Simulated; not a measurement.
MnPSe3 (R-3, No. 148; structure not from a measured cell) was calculated with PBEsol (plane waves, PAW).

Run with plane-wave cutoff 520 eV, 12×12×12 k mesh, Fermi–Dirac smearing 0.05 eV, ferromagnetic order (both Mn moments parallel), scalar-relativistic PAW data made under PBE.

Cell (relaxed with PBEsol):

```
MnPSe3
1.0
    3.11117     1.79624     6.65414
   -3.11117     1.79624     6.65414
    0.00000    -3.59247     6.65414
Mn P Se
2 2 6
Direct
  0.83319   0.83319   0.83319
  0.16681   0.16681   0.16681
  0.55572   0.55572   0.55572
  0.44428   0.44428   0.44428
  0.41677   0.76407   0.07097
  0.58323   0.23593   0.92903
  0.07097   0.41677   0.76407
  0.92903   0.58323   0.23593
  0.76407   0.07097   0.41677
  0.23593   0.92903   0.58323
```

### Question
Predict the magnetic moment (largest site, within a sphere).

### Answer

- magnetic moment (largest site, within a sphere) = 3.91 μB

The run finds no gap.

Note: the ferromagnetic order was assumed, whereas real MnPSe3 is an antiferromagnetic semiconductor, so the moment and the missing gap belong to this order at this level and say nothing of the antiferromagnetic ground state; the cell has widely spaced layers and the level no dispersion term, so their spacing and the moduli can rest on weak binding.

Moments are spin moments.

Computed values are for the static lattice.

It cost roughly 27 core-minutes of CPU time.

The program is a quantum-chemistry and plane-wave code.
